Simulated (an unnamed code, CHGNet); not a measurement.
For InBi (P4/nmm, No. 129; start mp-23313), the machine-learned potential CHGNet 0.3.0 (trained on PBE and PBE+U data) gives:

| Quantity | Value |
|---|---|
| lattice parameter a | 4.507 Å |
| c axis length | 6.180 Å |
| formation enthalpy | -0.028 eV/atom |

What does PBE (unnamed code, PAW) give for the same quantities?


- lattice constant a: 4.971 Å (goes up by 10 %)
- lattice parameter c: 5.066 Å (drops by 18 %)
- formation enthalpy: -0.004 eV/atom (moves by +0.024 eV/atom)

Changes are worked out from the printed values.

Unless a cell is named, each level is at its own relaxed cell (CHGNet 0.3.0 31.38, PBE 31.29 Å³/atom).

Levels without +SOC leave out spin–orbit coupling, which shifts energies and cells of such heavy elements.

Caveats: the energies of CHGNet 0.3.0 hold corrections fitted to measured formation enthalpies (CHGNet 0.3.0); the relaxation could not lower the start's symmetry, so the cell can be a saddle point above a distorted one (CHGNet 0.3.0, PBE). The unnamed code's density-functional and Hartree–Fock values are scalar-relativistic unless marked +SOC, with PAW data made under PBE.

A start named mp-… is a Materials Project structure, which can be a computed phase never made.
